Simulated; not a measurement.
Output of an unnamed-code run (abridged):

```
WARN dft: RAYON_NUM_THREADS=1 ignored (pool sized by the plan → 1); use --threads N
Pseudopotentials: kind: paw
Pseudopotential: Ni, paw, valence charge 18
Pseudopotential: Hg, paw, valence charge 20
Crystal: 4 atoms, lattice volume = 52.520 Å³
Basis set: ecut = 420 eV, 1021 PW (Γ), exchange–correlation on 54×54×54 points (8 copies of the dense FFT grid, shifted against one another)
Bands: 48, of which v1, the nominal top of the filled ones, is band 37 counted from 1 (36 counted from 0)
Symmetry: 48 space group operations
Space group: Pm-3m (ITA 221), of the structure as read, at distance tolerance 3.7e-5 Å
Magnetic group: BNS 221.92 (UNI 1594), of the structure as read, at distance tolerance 3.7e-5 Å
k-points: 35 of 729
PAW frozen core: Ni, regenerated for the run's functional, and the local potential with it
PAW frozen core: Hg, regenerated for the run's functional, and the local potential with it
Initial density: superposition of atomic densities (chi_scale 0.1, normalization cell)
Starting moments: Σ|m| = 6 μB on 3 of 4 sites
Initial wavefunctions: pseudopotential atomic-orbital guess
Eigensolver: davidson
Functional: x = pbesol(κ = 0.804, μ = 0.12345679012345678), c = pbesol(β = 0.046)
SCF iter   1: F=—  HF=-31082.273489 eV  |F-HF|=—  |Δ(HF+E_count)|=         —  Δρ=1.48e-1 (↑1.42e-1 ↓1.48e-1)  dr2=4.72e0  dr2_m=9.54e0  M=1.953 μB ∫|m|=2.158 μB  β_m=0.30  ethr=3.10e-3  ⟨swp⟩=6.8  Hψ=11487  notcnv=0  defer=2
Mixer restart at iter 1: flushing history
all-band conjugate gradients solve this SCF's bands
preconditioner: auto → Kerker (q_TF=auto, 2.889 Å⁻¹)
spin=Collinear: Kerker preconditioning applied to the charge; magnetization (m = ρ↑ − ρ↓) channel mixes plain (no charge-response kernel on spin).
SCF iter   2: F=—  HF=-31082.956257 eV  |F-HF|=—  |Δ(HF+E_count)|=   6.83e-1  Δρ=1.22e-1 (↑1.03e-1 ↓1.22e-1)  dr2=2.83e0  dr2_m=5.79e0  M=1.704 μB ∫|m|=1.903 μB  β_m=0.65  ethr=3.10e-3  ⟨swp⟩=2.0  Hψ=4356  notcnv=0  defer=213
SCF iter   3: F=—  HF=-31084.542590 eV  |F-HF|=—  |Δ(HF+E_count)|=    1.59e0  Δρ=2.72e-2 (↑2.72e-2 ↓1.63e-2)  dr2=3.71e-1  dr2_m=1.84e-2  M=0.960 μB ∫|m|=1.124 μB  β_m=0.61  ethr=3.10e-3  ⟨swp⟩=3.1  Hψ=6153  notcnv=0  defer=219
SCF iter   4: F=—  HF=-31084.372961 eV  |F-HF|=—  |Δ(HF+E_count)|=   1.70e-1  Δρ=1.99e-2 (↑8.26e-3 ↓1.99e-2)  dr2=3.87e-1  dr2_m=1.95e-2  M=0.824 μB ∫|m|=0.977 μB  β_m=0.59  ethr=5.01e-4  ⟨swp⟩=3.0  Hψ=7294  notcnv=0  defer=245
SCF iter   5: F=—  HF=-31084.286875 eV  |F-HF|=—  |Δ(HF+E_count)|=   8.61e-2  Δρ=3.38e-3 (↑3.38e-3 ↓3.15e-3)  dr2=2.60e-2  dr2_m=1.26e-4  M=0.874 μB ∫|m|=1.009 μB  β_m=0.79  ethr=5.01e-4  ⟨swp⟩=2.0  Hψ=4487  notcnv=0  defer=252
SCF iter   6: F=—  HF=-31084.296127 eV  |F-HF|=—  |Δ(HF+E_count)|=   9.25e-3  Δρ=6.05e-3 (↑2.49e-3 ↓6.05e-3)  dr2=1.79e-2  dr2_m=2.10e-3  M=0.944 μB ∫|m|=1.073 μB  β_m=0.90  ethr=3.51e-5  ⟨swp⟩=2.1  Hψ=5472  notcnv=0  defer=252
SCF iter   7: F=—  HF=-31084.294715 eV  |F-HF|=—  |Δ(HF+E_count)|=   1.41e-3  Δρ=1.83e-3 (↑1.07e-3 ↓1.83e-3)  dr2=2.24e-3  dr2_m=1.95e-4  M=0.947 μB ∫|m|=1.077 μB  β_m=0.95  ethr=2.42e-5  ⟨swp⟩=2.1  Hψ=4030  notcnv=0  defer=252
SCF iter   8: F=—  HF=-31084.295044 eV  |F-HF|=—  |Δ(HF+E_count)|=   3.29e-4  Δρ=1.21e-3 (↑4.81e-4 ↓1.21e-3)  dr2=5.65e-4  dr2_m=1.66e-4  M=0.962 μB ∫|m|=1.092 μB  β_m=0.93  ethr=3.03e-6  ⟨swp⟩=2.2  Hψ=4722  notcnv=0  defer=252
SCF iter   9: F=—  HF=-31084.295137 eV  |F-HF|=—  |Δ(HF+E_count)|=   9.30e-5  Δρ=4.43e-4 (↑1.92e-4 ↓4.43e-4)  dr2=3.38e-5  dr2_m=4.10e-5  M=0.974 μB ∫|m|=1.105 μB  β_m=0.96  ethr=7.64e-7  ⟨swp⟩=2.2  Hψ=4802  notcnv=0  defer=252
SCF iter  10: F=—  HF=-31084.295143 eV  |F-HF|=—  |Δ(HF+E_count)|=   5.37e-6  Δρ=9.60e-5 (↑5.77e-5 ↓9.60e-5)  dr2=1.04e-5  dr2_m=1.99e-7  M=0.979 μB ∫|m|=1.110 μB  β_m=0.98  ethr=4.57e-8  ⟨swp⟩=2.1  Hψ=5637  notcnv=0  defer=252
SCF iter  11: F=—  HF=-31084.295142 eV  |F-HF|=—  |Δ(HF+E_count)|=   1.16e-6  Δρ=3.11e-5 (↑1.39e-5 ↓3.11e-5)  dr2=8.42e-7  dr2_m=3.92e-8  M=0.979 μB ∫|m|=1.111 μB  β_m=0.94  ethr=1.41e-8  ⟨swp⟩=1.3  Hψ=3439  notcnv=0  defer=252
SCF iter  12: F=—  HF=-31084.295141 eV  |F-HF|=—  |Δ(HF+E_count)|=   1.53e-7  Δρ=1.22e-6 (↑1.22e-6 ↓7.99e-7)  dr2=1.45e-9  dr2_m=2.44e-11  M=0.979 μB ∫|m|=1.111 μB  β_m=0.96  ethr=1.14e-9  ⟨swp⟩=1.9  Hψ=4396  notcnv=0  defer=252
SCF iter  13: F=-31084.295141 eV  HF=-31084.295141 eV  |F-HF|=8.00e-11  |Δ(HF+E_count)|=  8.15e-10  Δρ=2.60e-7 (↑1.23e-7 ↓2.60e-7)  dr2=8.47e-11  dr2_m=4.06e-12  M=0.979 μB ∫|m|=1.111 μB  ethr=1.96e-12  ⟨swp⟩=8.0  Hψ=14130  notcnv=0
SCF 1 converged in 13 iterations: F = -31084.295141 eV  dr2 = 8.47e-11
SCF converged after 13 iterations
Magnetization: 0.9791 μB (37.4896 up, 36.5104 down)
Absolute magnetization: 1.1114 μB (∫|ρ↑−ρ↓|, with the PAW one-centre terms)
Spin contamination: 0.0109 ħ² per cell (⟨S²⟩ above its minimum at these occupations)
Per-site moments (μB) at R_I (Å): [(0.3448406000435088, 1.092321143072492), (0.3448406000435096, 1.092321143072492), (0.3448406000435092, 1.092321143072492), (-0.0022899438554643864, 1.092321143072492)]
Free energy (F): -31084.295141 eV
Harris-Foulkes:  -31084.295141 eV  (|F-HF|=8.00e-11)
Internal energy: -31084.117246 eV  (E = F + TS)
E sigma→0 (E₀):  -31084.206194 eV
Entropy (-TS):   -0.177895 eV (-44.474 meV/atom)
Fermi energy:    17.814170 eV
--- Per-component energies (eV) ---
  E_band       = -1179.151475
  E_kinetic    = 1594.566574
  E_local      = -10653.351796  (includes V_loc(G=0)·N_el)
  E_nonlocal   = -255.346493
  E_hartree    = 5538.231094
  E_xc         = -544.414324
  E_vxc        = -683.839134  (∫ρ·V_xc dr)
  E_paw        = -14684.419975  (= ΣΔE_a)
  E_vpaw       = -2257.646203  (= ΣTr[D̂ρ^β])
  E_aug_tail   = 0.002856  (compensation charges beyond the density's cutoff)
  E_ewald      = -12080.305760
  E_core_change = 0.920577  (= ΣΔE_core)
  E_smearing   = -0.177895  (= −TS)
  E_closure    = 0.000000  (closes the sum)
  Σ components = -31084.295141   (vs F -31084.295141, Δ=0.00e0)
--- Forces (eV/Å), atoms counted from 1 ---
  atom   1  Ni     0.00000000    -0.00000000    -0.00000000
   [... zero for the other atoms too ...]
  max |Σ_I F_I| component: 2.37e-28 eV/Å
--- Stress (GPa, compression-positive) ---
       -7.385377       0.000000       0.000000
        0.000000      -7.385377       0.000000
        0.000000       0.000000      -7.385377
  P = ⅓ Tr σ = -7.3854 GPa (-73.854 kbar)
  The stress holds the Pulay correction. Without it, at fixed plane waves, as pw.x and ABINIT print it: P = -7.4571 GPa
--- Band table (eV; the first three rows and the last of 70) ---
  k-point 0 ↑: bands = ["-97.5848", "-84.7951", "-84.7804", "-84.7804", "-45.8686", "-45.8686", "-45.8686", "-45.3780", "-45.3780", "-45.3780", "-45.3250", "-45.3250", "-45.3250", "-45.3008", "-45.3008", "-45.3008", "8.0561", "9.6906", "9.6906", [...]
  k-point 1 ↑: bands = ["-97.5848", "-84.7948", "-84.7807", "-84.7803", "-45.8679", "-45.8679", "-45.8677", "-45.3773", "-45.3773", "-45.3765", "-45.3253", "-45.3253", "-45.3251", "-45.3037", "-45.3019", "-45.3019", "8.2017", "9.7204", "9.7587", [...]
  k-point 2 ↑: bands = ["-97.5848", "-84.7936", "-84.7819", "-84.7803", "-45.8663", "-45.8663", "-45.8654", "-45.3753", "-45.3753", "-45.3720", "-45.3259", "-45.3259", "-45.3253", "-45.3118", "-45.3050", "-45.3050", "8.6087", "9.7971", "9.9676", [...]
  k-point 34 ↓: bands = ["-97.5822", "-84.3688", "-84.3683", "-84.3683", "-45.8652", "-45.8652", "-45.8646", "-44.9707", "-44.9680", "-44.9679", "-44.9679", "-44.9132", "-44.9132", "-44.9129", "-44.8762", "-44.8762", "9.7714", "9.7821", "9.7821", [...]
```

The structure:

```
CELL_PARAMETERS angstrom
      3.74491     0.00000     0.00000
      0.00000     3.74491     0.00000
      0.00000     0.00000     3.74491
ATOMIC_POSITIONS crystal
  Ni 0.00000 0.50000 0.50000
  Ni 0.50000 0.00000 0.50000
  Ni 0.50000 0.50000 0.00000
  Hg 0.00000 0.00000 0.00000
```
Moments meant for the start (each program seeds them in its own way; μB, in the order of the atoms Ni Ni Ni Hg): 2.0 2.0 2.0 0.0.

Write an input that gives this output.

Other spellings and defaults could give the same log, and not every line can be read from it. The input that was run (DFT, PBEsol, plane waves, PAW files made with PBE):

Unnamed-code input:
```yaml
crystal:
  lattice:
    - [3.744910, 0.000000, 0.000000]
    - [0.000000, 3.744910, 0.000000]
    - [0.000000, 0.000000, 3.744910]
  atoms:
    - { symbol: Ni, position_ang: [0.000000, 1.872455, 1.872455], spin: 2.0 }
    - { symbol: Ni, position_ang: [1.872455, 0.000000, 1.872455], spin: 2.0 }
    - { symbol: Ni, position_ang: [1.872455, 1.872455, 0.000000], spin: 2.0 }
    - { symbol: Hg, position_ang: [0.000000, 0.000000, 0.000000] }
basis:
  ecutwfc: 420.0
kpoints:
  mp_grid:
    grid: [9, 9, 9]
hamiltonian:
  xc: pbesol
  pseudopotentials:
    paw: { folder: ./paw }
    kind: paw
magnetization:
  spin_polarized: true
scf:
  occupations:
    method: fermi_dirac
    width: 0.1
output:
  forces: true
  eigenvalues: true
  stress: true
```

The starting cell comes from a database of computed structures (which also holds hypothetical and non-ambient phases and stackings), without a prior relaxation at this level. Spin-orbit coupling is off. The moments shrank to a small part of their start, a low-spin state that need not be the lowest. With a pressure of about -7 GPa the cell is away from its equilibrium volume at this level. The unnamed code's pressure includes its estimate of the finite-basis (Pulay) stress.

The unnamed code is a quantum-chemistry and plane-wave program.
